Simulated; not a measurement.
We look at the energy of the reaction as written. Reaction: cell B → cell A. The sign is products less reactants.

Cell A: a sheet of composition Co, 1 atom, square cell of 2.24 Å (5.0 Å²), symmetry P4/mmm, 0.0 Å thick under 16 Å of vacuum, in-plane vectors relaxed; planes from bottom to top: Co; a model cell; spin state with PBE: net moment 1.9 μB a cell, k-point mesh 26×26×1.
```xyz
1
Lattice="2.2437 0.0000 0.0000 0.0000 2.2437 0.0000 0.0000 0.0000 16.0000" Properties=species:S:1:pos:R:3 pbc="T T T"
Co     0.0000     0.0000     8.0000
```

Cell B: a sheet of composition Co laid out as a (0001) plane of Co (hcp, P6₃/mmc), 1 atom, hexagonal cell of 2.49 Å (5.4 Å²), symmetry P6/mmm, 0.0 Å thick under 16 Å of vacuum, in-plane vectors held at the crystal's; planes from bottom to top: Co; all atoms within 0.5 Å of the crystal's sites, so no reconstruction; a model cell; spin state with PBE: net moment 1.9 μB a cell, k-point mesh 22×22×1.
```
Co
1.0
    2.49334     0.00000     0.00000
   -1.24667     2.15929     0.00000
    0.00000     0.00000    16.00000
Co
1
Direct
  0.00000   0.00000   0.50000
```

Plane-wave PAW calculations with the program, its default PAW set, cutoff 420 eV, 500 eV for r2SCAN. The structures are at rest with PBE, within the held lattices; other levels are single points on them. Neutral cells; Fermi-Dirac smearing of at most 0.10 eV in the solids, energies taken to zero width. The lattices are those relaxed with PBE or held as stated, so at other levels the solids can be strained, which adds to the spread. A dispersion term (D3(BJ), or D4 for r2SCAN) was computed beside these levels and is taken off wherever the name lacks it. Nuclei at rest; no vibrational terms. No search over spin orders was made beyond those shown. The cells' k-point meshes differ in density, so the last digit is unsettled. Each cell holds one atom, so buckling and other patterns that need a larger cell, which may lie lower, weren't tried.

Q: What is the computed value (r2SCAN)?

A: 0.05 eV, for cell B → cell A.

Q: What do the other levels give, and how wide is the spread?

A: 
```
Method  value (eV)  less r2SCAN
------  ----------  -----------
PBE           0.14         0.09
```

The levels span 0.09 eV, more than the r2SCAN value itself. Both put cell B lower, but the size of the difference depends on the functional.
